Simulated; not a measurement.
**Defect calculation: S vacancy + S vacancy (V_S+V_S) in monolayer 1T SnS2**

All values below come from PBE, PAW (plane waves to 420 eV). Set-up: 48-site cell; 3×3×1 Γ-centred k-points; start: the S site; S 3.70 Å away; no spin–orbit coupling; energies good to tenths of an eV; relaxed from one start, so a lower configuration may exist.

Neighbours after relaxation, in Å: of the emptied site: Sn 2.33, Sn 2.36, Sn 2.96, S 3.38; of the emptied site: Sn 2.29, Sn 2.94, Sn 3.04, S 3.44.

Formation energies E_f are those of the neutral cell. Chemical conditions: S-rich (Δμ(S) = 0.00 eV; only phases computed here count, gases as isolated molecules at 0 K); Sn-richest allowed (Δμ(S) = -0.24 eV, bounded by orthorhombic SnS; only phases computed here count, gases as isolated molecules at 0 K). Reference phases: S: S8 molecule in a box.

The name describes the start; the neighbours show where the atoms ended.

| charge | moment (μB) | point group | largest move off a lattice site (Å) | E_f, S-rich (eV) | E_f, Sn-richest allowed (eV) |
|---|---|---|---|---|---|
| 0 | not spin-polarised | C1 | 0.48 | 2.58 | 2.09 |

Point groups are those of the whole cell at tolerances of 0.03 and 0.1 Å ("near" where only the looser one holds); none is given for unsettled states.

All states together cost about 80 core-minutes (a rough figure).
